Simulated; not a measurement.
# A self-consistent single point of a (110) slab of HgI2 (cut from a parent of space group no. 36; 12 atoms in the cell) with the unnamed code

Method of the run: PBEsol, default PAW files made with PBE (plane waves; the unnamed code).

The input file:

Unnamed-code input:
```yaml
# HgI2
crystal:
  lattice:
    - [13.926677, 0.000000, 0.000000]
    - [0.000000, 4.455711, 0.000000]
    - [0.000000, 0.000000, 21.525194]
  atoms:
    - { symbol: Hg, position: [0.001250, 0.246050, 0.374584] }
    - { symbol: Hg, position: [0.501250, 0.679625, 0.434384] }
    - { symbol: Hg, position: [0.001250, 0.631185, 0.565616] }
    - { symbol: Hg, position: [0.501250, 0.064760, 0.625416] }
    - { symbol: I, position: [0.631100, 0.320653, 0.384875] }
    - { symbol: I, position: [0.131100, 0.605022, 0.424094] }
    - { symbol: I, position: [0.370940, 0.037710, 0.483768] }
    - { symbol: I, position: [0.870940, 0.887965, 0.325200] }
    - { symbol: I, position: [0.631100, 0.705788, 0.575906] }
    - { symbol: I, position: [0.131100, 0.990157, 0.615125] }
    - { symbol: I, position: [0.370940, 0.422845, 0.674800] }
    - { symbol: I, position: [0.870940, 0.273100, 0.516232] }
basis:
  ecutwfc: 30.9 Ry
kpoints:
  mp_grid: { grid: [1, 3, 1] }
hamiltonian:
  xc: pbesol
  pseudopotentials: { kind: paw }
scf:
  occupations: { method: fermi_dirac, width: 0.0015 Ry }
output:
  forces: true
  eigenvalues: true
  stress: true
```

Log, with long lists cut:

```
WARN dft: RAYON_NUM_THREADS=1 ignored (pool sized by the plan → 1); use --threads N
Pseudopotentials: kind: paw
Pseudopotential: Hg, paw, valence charge 20
Pseudopotential: I, paw, valence charge 17
Crystal: 12 atoms, lattice volume = 1335.708 Å³
Basis set: ecut = 420.4159175005146 eV, 26223 PW (Γ), exchange–correlation on 192×60×288 points (8 copies of the dense FFT grid, shifted against one another)
Bands: 130, of which v1, the nominal top of the filled ones, is band 108 counted from 1 (107 counted from 0)
Symmetry: 2 space group operations
Space group: P21 (ITA 4), of the structure as read, at distance tolerance 1.1e-4 Å
k-points: 2 of 3
PAW frozen core: Hg, regenerated for the run's functional, and the local potential with it
PAW frozen core: I, regenerated for the run's functional, and the local potential with it
Initial density: superposition of atomic densities (neutral atoms: chi_scale 0, normalization atom), corrected by the library's trained network
Initial wavefunctions: pseudopotential atomic-orbital guess
Eigensolver: davidson
Functional: x = pbesol(κ = 0.804, μ = 0.12345679012345678), c = pbesol(β = 0.046)
SCF iter   1: F=—  HF=-114132.810259 eV  |F-HF|=—  |Δ(HF+E_count)|=         —  Δρ=1.20e-3  dr2=2.61e-2  ethr=1.77e-3  ⟨swp⟩=11.5  Hψ=1302  notcnv=0  defer=11
all-band conjugate gradients solve this SCF's bands
preconditioner: auto → Resta (q_TF=auto, 2.014 Å⁻¹)
SCF iter   2: F=—  HF=-114132.826248 eV  |F-HF|=—  |Δ(HF+E_count)|=   1.60e-2  Δρ=7.40e-4  dr2=1.86e-2  ethr=1.21e-5  ⟨swp⟩=4.0  Hψ=624  notcnv=0  defer=36
SCF iter   3: F=—  HF=-114132.822877 eV  |F-HF|=—  |Δ(HF+E_count)|=   3.37e-3  Δρ=4.19e-4  dr2=2.79e-3  ethr=8.63e-6  ⟨swp⟩=2.5  Hψ=277  notcnv=0  defer=36
SCF iter   4: F=—  HF=-114132.823425 eV  |F-HF|=—  |Δ(HF+E_count)|=   5.48e-4  Δρ=1.23e-4  dr2=7.25e-4  ethr=1.29e-6  ⟨swp⟩=2.0  Hψ=336  notcnv=0  defer=36
SCF iter   5: F=—  HF=-114132.823336 eV  |F-HF|=—  |Δ(HF+E_count)|=   8.93e-5  Δρ=5.62e-5  dr2=1.76e-4  ethr=3.36e-7  ⟨swp⟩=2.0  Hψ=272  notcnv=0  defer=36
SCF iter   6: F=—  HF=-114132.823270 eV  |F-HF|=—  |Δ(HF+E_count)|=   6.59e-5  Δρ=1.78e-5  dr2=1.19e-5  ethr=8.13e-8  ⟨swp⟩=2.0  Hψ=268  notcnv=0  defer=36
SCF iter   7: F=—  HF=-114132.823569 eV  |F-HF|=—  |Δ(HF+E_count)|=   2.99e-4  Δρ=4.56e-6  dr2=5.60e-7  ethr=5.51e-9  ⟨swp⟩=2.0  Hψ=324  notcnv=0  defer=36
SCF iter   8: F=-114132.823569 eV  HF=-114132.823569 eV  |F-HF|=1.41e-8  |Δ(HF+E_count)|=   2.59e-7  Δρ=1.81e-6  dr2=8.59e-8  ethr=4.63e-11  ⟨swp⟩=17.5  Hψ=1473  notcnv=0
SCF 1 converged in 8 iterations: F = -114132.823569 eV  dr2 = 8.59e-8
SCF converged after 8 iterations
Free energy (F): -114132.823569 eV
Harris-Foulkes:  -114132.823569 eV  (|F-HF|=1.41e-8)
Internal energy: -114132.823569 eV  (E = F + TS)
E sigma→0 (E₀):  -114132.823569 eV
Fermi energy:    -1.034229 eV
--- Per-component energies (eV) ---
  E_band       = -6855.535658
  E_kinetic    = 3920.058957
  E_local      = -131310.236881  (includes V_loc(G=0)·N_el)
  E_nonlocal   = -404.840851
  E_hartree    = 64053.421731
  E_xc         = -1883.147437
  E_vxc        = -2060.342206  (∫ρ·V_xc dr)
  E_paw        = -77093.349541  (= ΣΔE_a)
  E_vpaw       = -5107.054053  (= ΣTr[D̂ρ^β])
  E_aug_tail   = 0.003670  (compensation charges beyond the density's cutoff)
  E_ewald      = 28580.655040
  E_core_change = 4.611742  (= ΣΔE_core)
  E_smearing   = -0.000000  (= −TS)
  E_closure    = -0.000000  (closes the sum)
  Σ components = -114132.823569   (vs F -114132.823569, Δ=0.00e0)
--- Forces (eV/Å), atoms counted from 1 ---
  atom   1  Hg    -0.22187712    -0.02825951     0.10137370
  atom   2  Hg     0.21938121    -0.04184454     0.06975407
  atom   3  Hg     0.21938121     0.04184454    -0.06975407
  atom   4  Hg    -0.22187712     0.02825951    -0.10137370
  atom   5  I     -0.20126126     0.10859881     0.06717640
  atom   6  I     -0.06753216    -0.07602723    -0.09071731
  atom   7  I      0.05305839    -0.07423330    -0.07079851
  atom   8  I      0.21823880     0.12227820     0.10082461
  atom   9  I     -0.06753216     0.07602723     0.09071731
  atom  10  I     -0.20126126    -0.10859881    -0.06717640
  atom  11  I      0.21823880    -0.12227820    -0.10082461
  atom  12  I      0.05305839     0.07423330     0.07079851
  max |Σ_I F_I| component: 1.57e-5 eV/Å
--- Stress (GPa, compression-positive) ---
       -0.390300       0.000000       0.000000
        0.000000      -0.211614      -0.106447
        0.000000      -0.106447      -0.178833
  P = ⅓ Tr σ = -0.2602 GPa (-2.602 kbar)
  The stress holds the Pulay correction. Without it, at fixed plane waves, as pw.x and ABINIT print it: P = -0.2688 GPa
--- Band table (eV) ---
  k-point 0: bands = ["-116.1148", "-116.1148", "-116.0768", "-116.0768", "-64.6456", "-64.6456", "-64.6072", "-64.6072", "-64.4644", "-64.4644", "-64.4407", "-64.4407", "-64.4268", "-64.4268", "-64.4027", "-64.4027", "-46.0999", "-46.0999", [...]
  k-point 1: bands = ["-116.1148", "-116.1148", "-116.0768", "-116.0768", "-64.6456", "-64.6456", "-64.6072", "-64.6072", "-64.4644", "-64.4644", "-64.4407", "-64.4407", "-64.4268", "-64.4268", "-64.4027", "-64.4027", "-46.0999", "-46.0999", [...]
```

The run converged in 8 iterations.

The starting cell comes from a database of computed structures (which also holds hypothetical and non-ambient phases and stackings), without a prior relaxation at this level. The slab is cut from that crystal, and its faces are unrelaxed. Its lattice was rescaled by up to half a per cent. Spin-orbit coupling is off. Spin polarisation is off, though cut faces can carry moments; a gap of a slab can lie between surface states.

Cost on one core of a shared machine: roughly 30 s.
